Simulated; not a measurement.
The reference is AlP in the zinc blende structure (space group F-43m, No. 216; a = 5.508 Å). Axes: x, y, z lie along the cube axes.

Calculations: PBE/PAW, no spin-orbit coupling.

For the base:

| Quantity | Value |
|---|---|
| Band gap | 1.63 eV |
| Valence-band top at Γ | 0.00, 0.00, 0.00 eV |

The change: a free-standing slab of 5 layers (10 atoms, 2 a layer) is cut normal to [110], with 15 Å of vacuum and the in-plane cell held at bulk.

Problem. What does the calculation give for the band gap after the change?

Solution. The band gap falls by 0.577 eV, from 1.63 eV to 1.06 eV.

Problem. How does this affect the excess energy per area of both faces?

Solution. The excess energy per area of both faces (slab less bulk energy over the cell's area: twice a surface energy) is 1.80 J/m².

Problem. How does this affect the gap character?

Solution. The gap character is indirect, Γ → X.

Problem. What does the calculation give for the valence-band top at Γ after the change?

Solution. The valence-band top at Γ (three highest levels, from the VBM) changes from 0.00, 0.00, 0.00 eV to 0.00, -0.21, -0.26 eV.

The excess energy carries the mismatch between the slab's and the bulk's meshes. No phonon test of stability was made. Labels are those of the standard path for the cell's own space group.
